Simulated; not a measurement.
Band edges of zincblende GaP (F-43m) under uniaxial stress along [110]

Cell and atoms are relaxed with r2SCAN to each stress (compression positive); bands and masses by r2SCAN with spin-orbit coupling, rigid bands (plane waves, PAW). Strains are changes of length against the unloaded cell.

```cif
data_Ga4P4
_chemical_formula_sum 'Ga4 P4'
_space_group_name_H-M_alt 'F-43m'
_space_group_IT_number 216
_space_group_name_Hall 'F -4 2 3'
_cell_length_a 5.45145
_cell_length_b 5.45145
_cell_length_c 5.45145
_cell_angle_alpha 90.000
_cell_angle_beta 90.000
_cell_angle_gamma 90.000
loop_
_atom_site_label
_atom_site_type_symbol
_atom_site_symmetry_multiplicity
_atom_site_Wyckoff_symbol
_atom_site_fract_x
_atom_site_fract_y
_atom_site_fract_z
_atom_site_occupancy
Ga1 Ga 4 a 0.00000 0.00000 0.00000 1
P1 P 4 d 0.75000 0.75000 0.75000 1
```
(The calculation used a cell of 2 atoms; values per cell refer to that cell.)

| stress (GPa) | strain [110] (%) | strain [1−10] (%) | strain [00−1] (%) | gap (eV) | mean mₑ* |
|---|---|---|---|---|---|
| -2.00 | 1.39 | -0.02 | -0.58 | 1.695 | 0.35 |
| -1.00 | 0.68 | -0.01 | -0.29 | 1.762 | 0.34 |
| 0 | 0 | 0 | 0 | 1.819 | 0.34 |
| 1.00 | -0.66 | 0.01 | 0.27 | 1.769 | 0.34 |
| 2.00 | -1.30 | 0.03 | 0.54 | 1.709 | 0.34 |

[110] is the direction of the load. Masses are conductivity masses at 300 K in electron masses, harmonic means over x, y and z.

Problem. From the two loads next to zero, find the Young modulus and the ratio of transverse to axial strain, taking [1−10].

Solution. Between -1.00 and 1.00 GPa the strain along [110] changes by -1.34 % and that along [1−10] by 0.02 %. The modulus is 2.00/0.0134 = 149 GPa and the ratio of the strains about -0.02, a Poisson ratio of about 0.02 (r2SCAN, atoms relaxed; unrounded strains).

Problem. How fast does the gap move on either side of zero load?

Solution. Under tension, (1.762 − 1.819) eV over -1.00 GPa = 57 meV/GPa, or about -8.4 eV per unit strain; under compression, (1.769 − 1.819) eV over 1.00 GPa = -50 meV/GPa, or about 7.6 eV per unit strain. The two slopes part by 107 meV/GPa; gaps are resolved to about 0.01 eV, which allows 20 meV/GPa, so they differ, even in sign: the gap has a turning point near zero load.

Masses are those of dilute carriers in rigid bands with one relaxation time, without polarons. Third decimals of gaps are kept for the arithmetic. Every relaxation keeps the zincblende phase (space group Imm2 under this load), so a transition, a distortion that breaks the symmetry or fracture can't show.
